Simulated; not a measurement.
Results of PBEsol-D3(BJ) (plane waves, PAW) for 1T (CdI2-type) MnI₂. The runs at this level warned that an interatomic distance lies near a switch of the dispersion term, which can move the cell.

Numerical settings: plane-wave cutoff 520 eV, 12×12×6 k mesh (along the axes of the cell as run), Fermi–Dirac smearing 0.01 eV, spin-polarised with parallel moments, scalar-relativistic PAW data made under PBE.

Properties against volume:

Shape and atoms are relaxed at each volume.

```csv
V (Å³/atom),P (GPa),direct gap at Γ (eV),smallest gap on the k mesh (eV),c (Å)
28.508,1.24,1.188,0.438,6.353
29.102,0.57,1.213,0.517,6.412
29.696,0.00,1.235,0.590,6.472
30.290,-0.47,1.253,0.655,6.537
30.884,-0.86,1.265,0.711,6.610
```

The fundamental gap (0.59 eV at the equilibrium volume, with added k points) lies elsewhere than Γ–Γ.

Note: the magnetic order was assumed, not searched for or taken from measurement; the volume lies 13 % below that of the published cell.

Spin–orbit coupling is not included; with these elements it can move the gap by several tenths of an eV or more.

The program is a quantum-chemistry and plane-wave code.
